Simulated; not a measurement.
Step 17 of a relaxation of a melt-quenched model of amorphous tellurium (Te$_{64}$). It is a model cell: composition and starting density were chosen by hand, and all elements were melted together.

```yaml
crystal:
  lattice:
    - [12.66457, 0.00000, 0.00000]
    - [0.00000, 12.66457, 0.00000]
    - [0.00000, 0.00000, 12.66457]
  atoms:
    - { symbol: Te, position: [0.93334, 0.46843, 0.51038] }
    - { symbol: Te, position: [0.70763, 0.18170, 0.50863] }
    - { symbol: Te, position: [0.97027, 0.22547, 0.93045] }
    - { symbol: Te, position: [0.70154, 0.50082, 0.06815] }
    - { symbol: Te, position: [0.78880, 0.77834, 0.86754] }
    - { symbol: Te, position: [0.94853, 0.83123, 0.22167] }
    - { symbol: Te, position: [0.50692, 0.41805, 0.54396] }
    - { symbol: Te, position: [0.38650, 0.20803, 0.60986] }
    - { symbol: Te, position: [0.44426, 0.53708, 0.03515] }
    - { symbol: Te, position: [0.63373, 0.86886, 0.66101] }
    - { symbol: Te, position: [0.89713, 0.85932, 0.59582] }
    - { symbol: Te, position: [0.47035, 0.41053, 0.29296] }
    - { symbol: Te, position: [0.48425, 0.77345, 0.05256] }
    - { symbol: Te, position: [0.73314, 0.29061, 0.16713] }
    - { symbol: Te, position: [0.04696, 0.51662, 0.29874] }
    - { symbol: Te, position: [0.94886, 0.63429, 0.97952] }
    - { symbol: Te, position: [0.05035, 0.05757, 0.50300] }
    - { symbol: Te, position: [0.25794, 0.57781, 0.90027] }
    - { symbol: Te, position: [0.98430, 0.35534, 0.12174] }
    - { symbol: Te, position: [0.36021, 0.02533, 0.12236] }
    - { symbol: Te, position: [0.47183, 0.78882, 0.82537] }
    - { symbol: Te, position: [0.03482, 0.56334, 0.78257] }
    - { symbol: Te, position: [0.37769, 0.00464, 0.86358] }
    - { symbol: Te, position: [0.58603, 0.55288, 0.83064] }
    - { symbol: Te, position: [0.45517, 0.29342, 0.08109] }
    - { symbol: Te, position: [0.61255, 0.07407, 0.95816] }
    - { symbol: Te, position: [0.62664, 0.61562, 0.50534] }
    - { symbol: Te, position: [0.78188, 0.61524, 0.24379] }
    - { symbol: Te, position: [0.89043, 0.03897, 0.77303] }
    - { symbol: Te, position: [0.24351, 0.81388, 0.99953] }
    - { symbol: Te, position: [0.57650, 0.98676, 0.20099] }
    - { symbol: Te, position: [0.76807, 0.58872, 0.68898] }
    - { symbol: Te, position: [0.73127, 0.81712, 0.07730] }
    - { symbol: Te, position: [0.62092, 0.10721, 0.70703] }
    - { symbol: Te, position: [0.54117, 0.19337, 0.32687] }
    - { symbol: Te, position: [0.32563, 0.10392, 0.37362] }
    - { symbol: Te, position: [0.71856, 0.88684, 0.45313] }
    - { symbol: Te, position: [0.63937, 0.31005, 0.86982] }
    - { symbol: Te, position: [0.22045, 0.31817, 0.10591] }
    - { symbol: Te, position: [0.95714, 0.70583, 0.42281] }
    - { symbol: Te, position: [0.17881, 0.50915, 0.57839] }
    - { symbol: Te, position: [0.38444, 0.25402, 0.84891] }
    - { symbol: Te, position: [0.74799, 0.42953, 0.37577] }
    - { symbol: Te, position: [0.46675, 0.89558, 0.40415] }
    - { symbol: Te, position: [0.11525, 0.81691, 0.73744] }
    - { symbol: Te, position: [0.03176, 0.89551, 0.96276] }
    - { symbol: Te, position: [0.38544, 0.52524, 0.69913] }
    - { symbol: Te, position: [0.22101, 0.01318, 0.69389] }
    - { symbol: Te, position: [0.13945, 0.60833, 0.11335] }
    - { symbol: Te, position: [0.17886, 0.35640, 0.86185] }
    - { symbol: Te, position: [0.22417, 0.30914, 0.34148] }
    - { symbol: Te, position: [0.12290, 0.96609, 0.28779] }
    - { symbol: Te, position: [0.53072, 0.65396, 0.28872] }
    - { symbol: Te, position: [0.18246, 0.75086, 0.52643] }
    - { symbol: Te, position: [0.40691, 0.75582, 0.57516] }
    - { symbol: Te, position: [0.13798, 0.08460, 0.03582] }
    - { symbol: Te, position: [0.91610, 0.20113, 0.62646] }
    - { symbol: Te, position: [0.17126, 0.28074, 0.59995] }
    - { symbol: Te, position: [0.29612, 0.81790, 0.24741] }
    - { symbol: Te, position: [0.31738, 0.60322, 0.34107] }
    - { symbol: Te, position: [0.84027, 0.38637, 0.79967] }
    - { symbol: Te, position: [0.82489, 0.06992, 0.03564] }
    - { symbol: Te, position: [0.80786, 0.08748, 0.27174] }
    - { symbol: Te, position: [0.01288, 0.19740, 0.31260] }
```

All values below come from PBE-D3(BJ), scalar-relativistic without spin-orbit coupling, PAW (unnamed code default set, large-core Te) (plane waves to 420 eV). Sampling: one k-point at (1/4, 1/4, 1/4); Fermi-Dirac width 0.05 eV; no spin polarisation.

### Question
Predict the force on each atom.

### Answer

```csv
atom,Fx,Fy,Fz
Te1,-0.09,-0.04,-0.09
Te2,0.01,0.04,-0.15
Te3,0.05,-0.06,-0.28
Te4,0.01,0.06,0.02
Te5,-0.02,0.00,-0.09
Te6,0.02,-0.02,0.03
Te7,0.01,-0.02,-0.04
Te8,-0.08,-0.03,0.02
Te9,0.01,-0.01,0.00
Te10,-0.05,0.08,0.09
Te11,0.03,0.02,0.04
Te12,0.07,-0.07,0.09
Te13,0.08,-0.06,0.00
Te14,0.07,0.07,0.01
Te15,0.06,-0.06,0.00
Te16,-0.01,0.04,-0.02
Te17,0.02,0.04,-0.01
Te18,-0.01,-0.04,-0.03
Te19,-0.11,0.21,0.34
Te20,-0.02,-0.01,0.07
Te21,0.08,0.00,0.00
Te22,0.00,0.08,-0.02
Te23,-0.04,-0.01,0.04
Te24,0.01,-0.04,0.05
Te25,-0.08,0.07,0.01
Te26,-0.08,-0.03,-0.05
Te27,0.06,-0.04,0.00
Te28,-0.05,0.06,-0.05
Te29,0.02,-0.10,0.04
Te30,-0.04,-0.05,-0.14
Te31,-0.03,-0.04,0.04
Te32,0.00,0.05,0.02
Te33,-0.02,0.08,0.02
Te34,-0.09,-0.04,0.08
Te35,-0.03,-0.02,0.00
Te36,0.01,-0.01,0.00
Te37,-0.01,-0.01,0.00
Te38,0.12,0.05,-0.04
Te39,0.02,-0.06,0.02
Te40,-0.02,-0.06,-0.04
Te41,0.02,0.00,-0.01
Te42,-0.02,-0.02,-0.04
Te43,0.05,-0.08,0.10
Te44,0.04,0.01,-0.10
Te45,-0.02,-0.04,0.05
Te46,-0.03,0.06,0.01
Te47,-0.11,0.01,0.02
Te48,0.03,-0.01,0.00
Te49,-0.03,-0.04,0.06
Te50,0.06,-0.11,0.00
Te51,0.01,0.09,-0.03
Te52,-0.04,0.01,0.02
Te53,0.03,0.07,-0.02
Te54,0.07,-0.02,-0.02
Te55,-0.02,-0.01,0.02
Te56,-0.03,-0.02,-0.03
Te57,-0.02,0.04,-0.05
Te58,0.08,-0.04,0.04
Te59,0.06,0.01,-0.08
Te60,-0.05,0.07,0.01
Te61,0.02,-0.07,0.02
Te62,0.03,-0.07,0.09
Te63,-0.01,0.09,0.01
Te64,-0.05,0.02,-0.02
```
(forces in eV/Å)
